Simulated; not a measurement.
Start from PtTe$_{2}$ (space group P-3m1, No. 164; a = 4.009 Å, c = 4.960 Å; layered; relaxed with 0.1 eV smearing). Axes: x lies along a and z along c of the hexagonal cell.

Structures relaxed with DFT with PBEsol-D3(BJ), PAW potentials and a 420 eV plane-wave cutoff, no spin-orbit coupling.

Base:

Simulated powder pattern, Cu Kα1, λ = 1.54056 Å (kinematic, ideal powder, no thermal factors, no anomalous dispersion; the 10 strongest lines at most, above 2 %, up to 2θ = 90°):

| 2θ (°) | I/Imax (%) | hkl |
|---|---|---|
| 17.87 | 19 | (001) |
| 31.43 | 100 | (011) |
| 44.88 | 43 | (102) |
| 45.20 | 40 | (110) |
| 48.97 | 9.0 | (111) |
| 56.08 | 19 | (201) |
| 62.13 | 9.8 | (103) |
| 65.59 | 14 | (022) |
| 74.77 | 17 | (121) |
| 83.23 | 15 | (212) |

After one change:

Simulated powder pattern, Cu Kα1, λ = 1.54056 Å (kinematic, ideal powder, no thermal factors, no anomalous dispersion; the 10 strongest lines at most, above 2 %, up to 2θ = 90°):

```
2θ (°)  I/Imax (%)
------  ----------
18.20           19
31.30          100
44.49           42
45.22           42
48.45          9.5
55.41           20
62.98          9.7
65.31           14
73.67           17
82.47           15
```

Q: Which change produced these results?
A) biaxial strain −1.50 %, plane normal [001], relaxed out of plane
B) biaxial strain −3.00 %, plane normal [001], relaxed out of plane
C) biaxial strain −2.00 %, plane normal [001], relaxed out of plane
D) biaxial strain +1.50 %, plane normal [001], relaxed out of plane

A: D, biaxial strain +1.50 %, plane normal [001], relaxed out of plane. Its volume per atom is 23.28 Å³ against 23.01 Å³, and its space group is P-3m1 (No. 164).

Stability against distortions was not tested. All final runs are without spin polarisation.
